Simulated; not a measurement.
Input:

```
CELL_PARAMETERS angstrom
      3.08147     0.00000     0.00000
      0.00000     3.08147     0.00000
      1.54073    -1.54073     2.19707
ATOMIC_POSITIONS crystal
  Si 0.00000 0.00000 0.00000
  C  0.75000 0.75000 0.50000
```

No spin polarisation.

All numbers come from Kohn–Sham DFT with the PBE functional, run with PAW and 420 eV plane waves, no spin-orbit coupling. k-mesh 13×13×13 (Γ-centred); smearing 0.05 eV (Fermi–Dirac).

Question: Predict the electron mass, pressure, band gap and space group.

Answer: 
- Electron mass: 0.66 mₑ along k, 0.23 mₑ across (at X)
- Pressure (mean of the normal stresses, compression positive): 1.45 GPa
- Band gap: 1.32 eV
- Space group: I-4m2 (No. 119)

The cells carry an imposed strain or load. Masses are band curvatures over ±0.01 Å⁻¹ around the edge. Along k means along the line from Γ to the band edge. Whether these cells are dynamically stable was not tested. The cell was made from SiC in the zinc blende structure (space group F-43m, No. 216) by this change: biaxial strain −0.50 %, plane normal [001], relaxed out of plane.
